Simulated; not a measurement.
One thermal frame of CoSi2 (fluorite type), cell Co32Si64, started from the crystal [in the run: it stayed crystalline; mean temperature 309 K (target 300 K); density 4.91 g/cm³], 300 K, computed (plane waves, PAW) at several levels on the same positions and k-sampling (one point, (1/4, 1/4, 1/4)); no spin polarisation or spin-orbit coupling.

The frame comes from MD with PBE. The base level is PBE (cutoff 420 eV), whose static pressure on this k-sampling is -0.3 GPa. On the run's last frame a denser k-mesh moved the forces by 0.027 eV/Å rms, the static pressure by -0.16 GPa and the free energy by 2 meV/atom, which is about how far such values are converged. That check is the base level's. Differences between levels on one k-sampling err less than the absolute values. Cutoffs of the other levels: 500 eV for r2SCAN, the files' default (420 eV for most) otherwise. Volume per atom 12.97 Å³.

| level | static pressure less the base's (GPa) | rms force change from the base (eV/Å) | cost |
|---|---|---|---|
| PBE | 0 | 0 | (base) |
| r2SCAN | [?] | 0.02 | (not compared) |

Task: What belongs in the gaps?

Result: 
- r2SCAN, static pressure less the base's (GPa): -4.6

The program is a code for electronic structure.
